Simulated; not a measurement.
A set of cells, compared by their work function (top / bottom face where they differ).

Cell A: a slab of composition Pt3, 3 atoms, hexagonal cell of 2.77 Å (6.7 Å²), symmetry P-3m1 within 0.02 Å, 4.7 Å thick under 16 Å of vacuum, in-plane vectors held at the given values, so it may be strained; planes from bottom to top: Pt × 3; a model cell; spin state with PBE: no moments, k-point mesh 19×19×1.
```xyz
3
Lattice="2.7719 0.0000 0.0000 1.3859 2.4005 0.0000 0.0000 0.0000 20.5264" Properties=species:S:1:pos:R:3 pbc="T T T"
Pt     1.3859     0.8002     7.9164
Pt     2.7719     1.6003    10.2632
Pt     0.0000     0.0000    12.6100
```

Cell B: a slab of composition Pt4, 4 atoms, hexagonal cell of 2.77 Å (6.7 Å²), symmetry P-3m1 within 0.02 Å, 7.0 Å thick under 16 Å of vacuum, in-plane vectors held at the given values, so it may be strained; planes from bottom to top: Pt × 4; a model cell; spin state with PBE: no moments, k-point mesh 19×19×1.
```xyz
4
Lattice="2.7719 0.0000 0.0000 1.3859 2.4005 0.0000 0.0000 0.0000 22.7896" Properties=species:S:1:pos:R:3 pbc="T T T"
Pt     0.0000     0.0000     7.9050
Pt     1.3859     0.8002    10.2400
Pt     2.7719     1.6003    12.5497
Pt     0.0000     0.0000    14.8846
```

Cell C: a slab of composition Pt5, 5 atoms, hexagonal cell of 2.77 Å (6.7 Å²), symmetry P-3m1 within 0.02 Å, 9.3 Å thick under 16 Å of vacuum, in-plane vectors held at the given values, so it may be strained; planes from bottom to top: Pt × 5; a model cell; spin state with PBE: no moments, k-point mesh 19×19×1.
```xyz
5
Lattice="2.7719 0.0000 0.0000 1.3859 2.4005 0.0000 0.0000 0.0000 25.0529" Properties=species:S:1:pos:R:3 pbc="T T T"
Pt     2.7719     1.6003     7.8687
Pt     0.0000     0.0000    10.2140
Pt     1.3859     0.8002    12.5264
Pt     2.7719     1.6003    14.8388
Pt     0.0000     0.0000    17.1842
```

Computed with an electronic-structure code (plane waves, PAW), its PAW set soft_1, cutoff 420 eV. The structures are at rest with PBE, within the held lattices. Neutral cells; Fermi-Dirac smearing of at most 0.10 eV in the solids, energies taken to zero width. Cells are local rest points, mostly with their start's symmetry. Spin-orbit coupling is left out. No correction for cell size. A dispersion term ran beside these levels; it doesn't touch the electrons. Vacuum level less Fermi level; the slabs are metallic.

### Question
Predict the work function (top / bottom face where they differ) (eV) of each cell with PBE.

### Answer
```tsv
system	PBE
A	5.79
B	5.70
C	5.72
```

With PBE the top face's value is lowest for B and highest for A.

The program is a first-principles code.
